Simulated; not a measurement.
Starting geometry of a relaxation of a model of amorphous Si24O50 on bcc W (001), as an ab initio quench left it, thermal displacements included (the thermostat lags, so the frame can be far hotter than the set 300 K). It is a model cell: composition and starting density were chosen by hand.

```
W45O50Si24
1.0
    9.55290     0.00000     0.00000
    0.00000     9.55290     0.00000
    0.00000     0.00000    21.28870
W Si O
45 24 50
Direct
  0.00152   0.97894   0.02855
  0.98822   0.33327   0.01016
  0.01387   0.65702   0.00571
  0.31766   0.98900   0.02021
  0.32907   0.33072   0.01043
  0.33504   0.66549   0.01831
  0.66410   0.99604   0.01743
  0.66208   0.31718   0.00709
  0.65188   0.66026   0.01670
  0.15937   0.16625   0.08720
  0.15362   0.50056   0.08490
  0.15497   0.83620   0.10052
  0.49003   0.16058   0.08659
  0.50102   0.49339   0.08500
  0.49371   0.83189   0.09163
  0.83131   0.15808   0.07631
  0.83796   0.49205   0.08664
  0.81555   0.82878   0.09008
  0.00000   0.00000   0.16365
  0.00000   0.33330   0.16365
  0.00000   0.66671   0.16365
  0.33330   0.00000   0.16365
  0.33330   0.33330   0.16365
  0.33330   0.66671   0.16365
  0.66671   0.00000   0.16365
  0.66671   0.33330   0.16365
  0.66671   0.66671   0.16365
  0.17945   0.17014   0.23969
  0.17495   0.49635   0.24379
  0.17750   0.83426   0.24013
  0.51099   0.17134   0.23494
  0.49518   0.50015   0.22950
  0.50781   0.83648   0.23754
  0.84031   0.16214   0.23258
  0.85484   0.49657   0.23817
  0.85337   0.83965   0.23960
  0.04172   0.97391   0.31621
  0.00318   0.29788   0.31279
  0.98628   0.67437   0.31491
  0.36667   0.01390   0.31761
  0.35117   0.31963   0.30824
  0.32729   0.65607   0.31544
  0.69186   0.00944   0.30928
  0.69174   0.34889   0.30782
  0.66383   0.66393   0.31528
  0.85160   0.54075   0.63829
  0.27455   0.55084   0.81418
  0.76870   0.27706   0.69042
  0.88019   0.81280   0.42878
  0.54139   0.17063   0.37847
  0.16560   0.13024   0.90395
  0.20160   0.18865   0.40873
  0.45524   0.53034   0.93736
  0.51081   0.82726   0.36992
  0.58852   0.60768   0.66431
  0.30597   0.22344   0.79321
  0.99486   0.61618   0.87822
  0.21925   0.16206   0.55497
  0.68120   0.04412   0.49620
  0.36325   0.43186   0.59779
  0.83019   0.10473   0.93369
  0.51370   0.13246   0.75768
  0.02560   0.65175   0.52401
  0.92082   0.10605   0.59923
  0.81949   0.51489   0.76130
  0.30158   0.67162   0.67735
  0.25866   0.51421   0.45417
  0.60366   0.98972   0.86712
  0.14819   0.86821   0.60124
  0.29908   0.03315   0.92585
  0.76521   0.06598   0.85644
  0.61502   0.21183   0.70447
  0.34148   0.11398   0.73431
  0.90056   0.76411   0.49938
  0.46865   0.72221   0.66269
  0.25178   0.53622   0.63620
  0.87517   0.58387   0.82362
  0.18010   0.80035   0.99207
  0.50118   0.36234   0.94282
  0.01427   0.05768   0.92897
  0.93201   0.57859   0.70433
  0.16240   0.28689   0.93856
  0.03276   0.21085   0.39391
  0.32955   0.27026   0.59304
  0.03211   0.83100   0.38761
  0.85231   0.14223   0.67003
  0.09409   0.54620   0.47086
  0.46843   0.22789   0.81914
  0.65811   0.56429   0.73947
  0.66920   0.48088   0.37067
  0.21739   0.01703   0.38426
  0.35844   0.46433   0.51545
  0.63300   0.57433   0.93816
  0.40815   0.54185   0.85891
  0.14890   0.62333   0.85646
  0.82695   0.68520   0.38239
  0.26949   0.35215   0.40535
  0.25491   0.00596   0.58408
  0.58068   0.15205   0.46202
  0.80704   0.11435   0.54213
  0.30981   0.63564   0.75156
  0.15765   0.74143   0.55258
  0.93954   0.74317   0.91461
  0.82478   0.34602   0.75443
  0.77916   0.95569   0.42593
  0.85058   0.26875   0.94563
  0.72202   0.64658   0.62253
  0.56571   0.99268   0.78817
  0.17181   0.13859   0.83047
  0.99578   0.93603   0.61506
  0.23057   0.16725   0.48196
  0.25629   0.38329   0.78166
  0.78730   0.38844   0.63333
  0.99734   0.49696   0.94146
  0.96144   0.54651   0.57914
  0.20075   0.80577   0.66759
  0.30704   0.62628   0.40540
  0.50593   0.46464   0.63411
  0.05496   0.21276   0.57348
```

All values below come from PBE, scalar-relativistic without spin-orbit coupling (plane waves to 420 eV, PAW). Sampling: a 2×2×1 Γ-centred mesh; Fermi-Dirac width 0.1 eV; no spin polarisation. The cell may change along c alone.

Cut-offs for bonds: W-W 3.04 Å, W-Si 2.74 Å, W-O 2.51 Å, Si-Si 2.60 Å, Si-O 1.98 Å, O-O 1.58 Å. Two cations that share two anions don't count as bonded, nor two that share one unless they lie closer than W-W 2.95 Å, W-Si 2.66 Å, Si-Si 2.38 Å.

What does the relaxation do?

The energy falls by 96 meV/atom in 17 steps, and the largest force component goes from 3.83 to 0.019 eV/Å. The calculation finished and met its thresholds. The volume changes by -1.1 %, to 1921.5 Å³ (the energy change holds a step of up to some meV/atom where a fresh plane-wave basis is taken at the new cell). Stress components of up to 2.5 GPa stay. Mean coordination at one set of cut-offs (metal atoms count anions alone where O, N, F or Cl are present; crystal and film together): W 0.60 to 0.58, Si 3.83 to 3.96, O 2.22 to 2.20.

How do the atoms move (Å, apart from the cell's own change and a common shift)?


```
atom     dx     dy     dz
----  -----  -----  -----
O100  -0.27  -0.60   0.02
O108  -0.23   0.03   0.60
O83   -0.20   0.60   0.05
O119  -0.40  -0.31   0.32
O111  -0.48   0.25   0.24
O84   -0.52   0.14   0.23
Si59  -0.08  -0.44  -0.28
Si64  -0.25  -0.46   0.02
O86   -0.19  -0.49   0.02
Si58  -0.40   0.07   0.29
Si52  -0.37   0.23   0.22
O91   -0.26   0.40   0.02
Si68   0.22   0.13   0.40
O78    0.14  -0.38  -0.17
Si48  -0.03  -0.39   0.13
W4     0.31   0.23  -0.12
O72   -0.05  -0.26   0.29
O113   0.01  -0.37   0.08
O95   -0.22  -0.10  -0.27
O107   0.00  -0.33  -0.13
O93    0.04   0.20  -0.29
Si46   0.04  -0.30  -0.17
W12    0.18   0.00  -0.30
O106  -0.12   0.30  -0.09
O88   -0.23   0.23   0.07
O82    0.30   0.13   0.04
O112  -0.22   0.18  -0.17
W38   -0.02   0.30  -0.12
W1    -0.01   0.26  -0.20
O77   -0.15  -0.28   0.08
O110  -0.14  -0.25  -0.15
Si55   0.01  -0.32  -0.03
O81   -0.11  -0.29  -0.08
Si62  -0.13  -0.01   0.28
O117   0.27  -0.15  -0.03
O109  -0.09   0.29  -0.01
O89   -0.03  -0.27  -0.12
Si56  -0.19   0.20  -0.09
O101  -0.02   0.26   0.10
W37   -0.09   0.26  -0.06
W44   -0.19   0.03   0.20
Si53   0.18  -0.06  -0.19
W16    0.11   0.08   0.23
O74    0.15  -0.18  -0.13
O99    0.12  -0.11  -0.21
O104   0.04  -0.25   0.09
W9     0.10   0.15  -0.20
W18    0.24   0.07  -0.09
O80   -0.03   0.24  -0.10
W42    0.21   0.14  -0.03
O71    0.05   0.21   0.11
W11    0.22   0.00   0.09
O118  -0.03  -0.22  -0.08
Si57  -0.18  -0.14   0.04
W32    0.11   0.02   0.19
Si65  -0.03  -0.21  -0.06
W3    -0.14   0.13   0.10
O105   0.19   0.00  -0.09
W13    0.19   0.08  -0.01
O98   -0.18   0.06  -0.07
O116   0.16   0.13  -0.03
W6     0.12  -0.16  -0.05
Si61   0.00   0.20   0.01
O75    0.12  -0.15   0.04
Si67   0.14  -0.14  -0.02
O96    0.15  -0.12  -0.04
W14    0.14   0.07   0.11
Si66   0.12   0.12   0.08
W39    0.13   0.06  -0.12
W7     0.00   0.00  -0.19
O103  -0.06  -0.04   0.17
Si51   0.03   0.17   0.05
Si49   0.11  -0.03  -0.13
O90   -0.05   0.07   0.15
O115   0.08  -0.11  -0.10
O76    0.05   0.15   0.04
O87    0.15  -0.06  -0.04
O92   -0.02   0.12   0.10
W10    0.16   0.02   0.01
Si60  -0.14   0.06  -0.02
W15    0.11   0.01  -0.10
W40   -0.15  -0.01  -0.02
W2     0.11   0.10   0.01
Si63   0.10  -0.10  -0.04
Si54   0.07   0.13  -0.04
O73    0.01   0.15   0.02
W5     0.08   0.11   0.05
W35   -0.11   0.05  -0.07
W8     0.08   0.09   0.07
W34    0.07   0.05   0.11
O114   0.11   0.06   0.04
O79    0.08  -0.11   0.02
O85    0.06   0.05  -0.11
W45    0.13  -0.02   0.01
O70   -0.12   0.00   0.04
W19    0.12   0.02   0.01
W43    0.02  -0.10   0.06
W41    0.08   0.07   0.05
W17    0.01   0.11  -0.04
W21    0.10   0.03  -0.05
Si47  -0.08   0.01  -0.08
W29   -0.01   0.10  -0.06
O97    0.07  -0.03   0.08
W22    0.11   0.02   0.00
Si50  -0.06  -0.08  -0.06
W25    0.10   0.01  -0.04
W23    0.10   0.02  -0.03
O94   -0.10  -0.04  -0.01
W26    0.10   0.01  -0.02
W27    0.09   0.03  -0.02
W20    0.08   0.02  -0.05
W36   -0.06  -0.04  -0.06
O102   0.00   0.05  -0.08
W24    0.09   0.02  -0.02
W28    0.01   0.06  -0.04
W30    0.04   0.04  -0.04
W31    0.03  -0.05   0.03
Si69  -0.01   0.05  -0.01
W33    0.05  -0.01   0.00
```
